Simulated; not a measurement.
BP under load (space group F-43m), PBEsol with spin-orbit coupling, rigid bands run with an electronic-structure code. Condition of this run: hydrostatic pressure 2 GPa (the target of the relaxation). Band gap 1.08 eV, N_c = 4.16e19 cm⁻³ and N_v = 2.54e19 cm⁻³ at 300 K, conductivity masses of 0.330 mₑ (electrons) and 0.423 mₑ (holes). Take k_BT = 0.02585 eV.

Question: What built-in voltage has an abrupt junction with N_A = 1e16 and N_D = 1e17 cm⁻³, all dopants ionised?

Answer: V_bi = E_g/e − (k_BT/e) ln(N_c N_v/(N_A N_D)) = 1.08 − 0.02585 × 13.87 = 0.72 V, for the computed gap.

Question: Find the intrinsic carrier density and the intrinsic Fermi level.

Answer: n_i = √(N_c N_v) exp(−E_g/2k_BT) = 3.25e19 × exp(−20.89) = 2.8e10 cm⁻³. The level lies (k_BT/2) ln(N_v/N_c) = -6 meV from mid-gap (positive towards the conduction band). Each 0.1 eV added to the gap lowers n_i by a factor of 6.9.

Question: What thermal injection velocity √(2k_BT/πm) limits a ballistic channel?

Answer: 9.37e6 cm/s for electrons and 8.27e6 cm/s for holes, a ratio of √(m_h/m_e) = 1.13, for dilute carriers.

Rigid bands with the computed gap; masses take one relaxation time for all states.
